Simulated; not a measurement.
End structure of H2O on monolayer 1H MoS2, one in a 3x3 cell, started at the site 'over Mo at depth 1.6 Å':

Host crystal: monolayer 1H MoS2, with a band gap (PBE, scalar-relativistic without spin-orbit coupling).

```xyz
30
Lattice="9.5540 0.0000 0.0000 -4.7770 8.2740 0.0000 0.0000 0.0000 22.5000" Properties=species:S:1:pos:R:3 pbc="T T T"
Mo    -0.0022     1.8372    11.2534
Mo    -1.5935     4.5965    11.2514
Mo    -3.1851     7.3532    11.2514
Mo     3.1851     1.8383    11.2501
Mo     1.5923     4.5967    11.2500
Mo    -0.0005     7.3541    11.2503
Mo     6.3698     1.8375    11.2501
Mo     4.7769     4.5963    11.2503
Mo     3.1841     7.3552    11.2500
S      1.5929     0.9184    12.8134
S     -0.0003     3.6778    12.8136
S     -1.5924     6.4349    12.8140
S      4.7774     0.9187    12.8131
S      3.1847     3.6771    12.8128
S      1.5922     6.4355    12.8131
S      7.9595     0.9178    12.8150
S      6.3684     3.6761    12.8137
S      4.7757     6.4346    12.8136
S      1.5908     0.9187     9.6896
S     -0.0011     3.6759     9.6895
S     -1.5932     6.4345     9.6879
S      4.7768     0.9186     9.6871
S      3.1845     3.6770     9.6873
S      1.5918     6.4351     9.6871
S      7.9620     0.9193     9.6870
S      6.3693     3.6770     9.6876
S      4.7770     6.4350     9.6876
O     -0.0192     1.8113    16.0672
H      0.0965     2.7599    15.8978
H      0.8443     1.4287    15.8451
```

Set-up: 30 atoms; mesh 2x2x1; 0.01 eV smearing; dipole correction on; single point; no symmetry held, on the structure that PBE left; no spin, no spin-orbit, no U, no dispersion correction. At the end no host atom lies within bonding distance. In PBE it is, or lies within 0.03 eV of, the lowest of the starts that converged; the order may differ at this level.

A negative adsorption energy means that the adsorbate is more stable on the surface than in its reference.

Task: Estimate the change of the step from the bottom to the top vacuum level, against the clean slab that r2SCAN, at the PBE geometry returns for this input.

Result: 0.28 eV

Task: Estimate the adsorption energy against H2O(g) at the same level that r2SCAN, at the PBE geometry returns for this input.

Result: -0.065 eV
